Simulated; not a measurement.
Start from Li₂Se in the anti-fluorite structure (space group Fm-3m, No. 225; a = 6.006 Å). Axes: x, y, z lie along the cube axes.

Structures relaxed with PBE, PAW, 420 eV (no spin-orbit coupling).

Base:

Simulated powder pattern, Cu Kα1, λ = 1.54056 Å (kinematic, ideal powder, no thermal factors, no anomalous dispersion; the 10 strongest lines at most, above 2 %, up to 2θ = 90°):

```
2θ (°)  I/Imax (%)    hkl
------  ----------  -----
25.67          100  (111)
29.72           39  (200)
42.54           48  (220)
50.34           46  (311)
52.75           10  (222)
61.73          7.9  (400)
67.97           18  (331)
69.99           13  (420)
77.85           16  (422)
83.58           14  (511)
```

It is then changed as follows: tensile biaxial strain of 1.25 % in the plane normal to [111], as in epitaxy on a mismatched substrate; the out-of-plane cell vector and the atoms relax.

Question: How do the reflections move or split?

Answer: 
Simulated powder pattern, Cu Kα1, λ = 1.54056 Å (kinematic, ideal powder, no thermal factors, no anomalous dispersion; the 10 strongest lines at most, above 2 %, up to 2θ = 90°):

| 2θ (°) | d (Å) | I/Imax (%) | hkl |
|---|---|---|---|
| 25.40 | 3.504 | 100 | (1 1 -1) |
| 25.81 | 3.449 | 32 | (111) |
| 29.53 | 3.023 | 51 | (200) |
| 41.99 | 2.150 | 32 | (2 0 -2) |
| 42.51 | 2.125 | 31 | (220) |
| 49.71 | 1.833 | 15 | (1 1 -3) |
| 49.94 | 1.825 | 31 | (3 1 -1) |
| 50.40 | 1.809 | 15 | (311) |
| 67.05 | 1.395 | 12 | (3 1 -3) |
| 77.07 | 1.236 | 11 | (4 2 -2) |

The indices refer to the base's conventional cell; one index is shown for lines that coincide. The space group is now R-3m (No. 166).

Whether these cells are dynamically stable was not tested.
